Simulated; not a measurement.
# Carrier properties of KNbO$_{3}$ under load (space group Pm-3m)

Here is the system:

```
CELL_PARAMETERS angstrom
      3.97285     0.00000     0.00000
      0.00000     3.97285     0.00000
      0.00000     0.00000     3.97285
ATOMIC_POSITIONS crystal
  K  0.00000 0.00000 0.00000
  Nb 0.50000 0.50000 0.50000
  O  0.00000 0.50000 0.50000
  O  0.50000 0.00000 0.50000
  O  0.50000 0.50000 0.00000
```

All values below come from PBEsol with spin-orbit coupling, rigid bands (plane waves, PAW). Condition of this run: hydrostatic pressure 2 GPa (the target of the relaxation). Geometry: cell and atoms relaxed with PBEsol, then loaded as said.

band gap: 1.51 eV
electron conductivity mass (300 K, dilute): 0.45 mₑ
hole conductivity mass (300 K, dilute): 1.99 mₑ
effective density of states N_c (300 K): 2.6e19 cm⁻³
effective density of states N_v (300 K): 4.2e20 cm⁻³
density-of-states mass, electrons: 1.01 mₑ
density-of-states mass, holes: 6.5 mₑ
Seebeck coefficient, n-type 1e19 cm⁻³, 300 K: -347 μV/K
best n-type power factor at 300 K for τ = 10 fs (best axis; densities from 1e16 to 1e21 cm⁻³ tried, whether or not they can be reached): 25 μW/(cm·K²) at 3e20 cm⁻³
Seebeck coefficient, p-type 1e19 cm⁻³, 300 K: 552 μV/K

Rigid bands; masses and Seebeck coefficients take one relaxation time τ for all states and one kind of carrier; polarons and phonon drag are left out.

KNbO3 under load (space group Pm-3m): a high-temperature phase held by its symmetry.
